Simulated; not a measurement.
Start of a relaxation of (ZnO)11/(TiC)5 rock salt (110) superlattice on ZnO (ZnO held in this type, which need not be the stable form):

```xyz
32
Lattice="3.0618 0.0000 0.0000 0.0000 4.3300 0.0000 0.0000 0.0000 24.5242" Properties=species:S:1:pos:R:3 pbc="T T T"
Zn     0.0000     0.0000     0.0000
O      0.0000     2.1650     0.0000
Zn     1.5309     2.1650     1.5309
O      1.5309     0.0000     1.5309
Zn     0.0000     0.0000     3.0618
O      0.0000     2.1650     3.0618
Zn     1.5309     2.1650     4.5927
O      1.5309     0.0000     4.5927
Zn     0.0000     0.0000     6.1235
O      0.0000     2.1650     6.1235
Zn     1.5309     2.1650     7.6544
O      1.5309     0.0000     7.6544
Zn     0.0000     0.0000     9.1853
O      0.0000     2.1650     9.1853
Zn     1.5309     2.1650    10.7162
O      1.5309     0.0000    10.7162
Zn     0.0000     0.0000    12.2471
O      0.0000     2.1650    12.2471
Zn     1.5309     2.1650    13.7780
O      1.5309     0.0000    13.7780
Zn     0.0000     0.0000    15.3089
O      0.0000     2.1650    15.3089
Ti     1.5309     2.1650    16.8427
C      1.5309     0.0000    16.8427
Ti     0.0000     0.0000    18.3797
C      0.0000     2.1650    18.3797
Ti     1.5309     2.1650    19.9166
C      1.5309     0.0000    19.9166
Ti     0.0000     0.0000    21.4534
C      0.0000     2.1650    21.4534
Ti     1.5309     2.1650    22.9903
C      1.5309     0.0000    22.9903
```

These are PBE (plane waves to 420 eV, PAW) values and carry that method's errors. Spin–orbit coupling is left out; the runs are not spin-polarised. Its k-point mesh 12×9×2, Fermi–Dirac width 0.05 eV.

Held fixed: cell quantities a, b, angles; free forces relaxed under 0.02 eV/Å.

### Question
What does it relax into, and how much energy is released?

### Answer
The energy falls by 0.161 eV, and the end has space group Pmmm, which the start had and the run cannot lower.

```xyz
32
Lattice="3.0618 0.0000 0.0000 0.0000 4.3300 0.0000 0.0000 0.0000 24.5786" Properties=species:S:1:pos:R:3 pbc="T T T"
Zn     0.0000     0.0000    -0.0992
O      0.0000     2.1650    -0.0291
Zn     1.5309     2.1650     1.5831
O      1.5309     0.0000     1.5560
Zn     0.0000     0.0000     3.0589
O      0.0000     2.1650     3.0649
Zn     1.5309     2.1650     4.6190
O      1.5309     0.0000     4.6104
Zn     0.0000     0.0000     6.1369
O      0.0000     2.1650     6.1377
Zn     1.5309     2.1650     7.6714
O      1.5309     0.0000     7.6714
Zn     0.0000     0.0000     9.2059
O      0.0000     2.1650     9.2051
Zn     1.5309     2.1650    10.7238
O      1.5309     0.0000    10.7324
Zn     0.0000     0.0000    12.2839
O      0.0000     2.1650    12.2779
Zn     1.5309     2.1650    13.7597
O      1.5309     0.0000    13.7868
Zn     0.0000     0.0000    15.4420
O      0.0000     2.1650    15.3719
Ti     1.5309     2.1650    16.9176
C      1.5309     0.0000    16.9375
Ti     0.0000     0.0000    18.4156
C      0.0000     2.1650    18.3943
Ti     1.5309     2.1650    19.9607
C      1.5309     0.0000    19.9607
Ti     0.0000     0.0000    21.5058
C      0.0000     2.1650    21.5271
Ti     1.5309     2.1650    23.0038
C      1.5309     0.0000    22.9839
```
